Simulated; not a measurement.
The slab is alpha-Al2O3(0001), fully hydroxylated, (sqrt3 x sqrt3)R30 cell, 3 oxygen layers, lowest OH layer fixed; cell 8.3 x 8.3 Å at 120°; about 4 Å thick over its heavy atoms, 18 atoms held. These are PBE-D3(BJ) (plane waves to 420 eV, PAW) values and carry that method's errors. k mesh 1 x 1 x 1. The slab states were run without spin polarisation. Results hold for this slab, coverage and mesh. No zero-point or entropy terms are included. Relaxed states are local minima reached from one prepared geometry each.

One HF a cell is brought to H2O placed on the surface. Relaxed result near the molecule:

```
atom    x (Å)   y (Å)  z (Å)
-----  ------  ------  -----
O(0)    0.761   1.287  6.171
O(1)   -1.645   2.792  6.220
O(3)   -3.895   4.167  6.168
O(5)   -1.570   0.017  6.137
O(6)   -1.598   5.395  6.210
O(7)   -4.006   1.288  6.193
O(8)    0.699  -1.335  6.200
Al(9)  -2.432   1.376  5.300
H(48)   0.764   0.980  7.091
H(49)  -0.668   2.724  6.113
H(51)  -3.616   4.403  7.062
H(53)  -1.351   0.096  7.079
H(54)  -1.449   4.873  7.009
H(56)   0.356  -1.193  7.093
O(w0)  -1.527   2.429  8.784
H(w1)  -0.913   3.102  9.120
H(w2)  -1.651   2.623  7.780
F(b0)  -0.359   0.309  8.680
H(b1)  -0.854   1.206  8.801
```

Problem. What is the adsorption energy against the free HF and the slab before, and how much of it is dispersion?

Solution. -0.93 eV (negative: bound); the D3 term gives -0.09 eV of it. Hydrogen-bond contacts: H(b1)...O(w0) 1.40 Å, F(b0)...H(53) 1.90 Å, F(b0)...H(48) 2.06 Å (weak), F(b0)...H(56) 2.30 Å (weak).
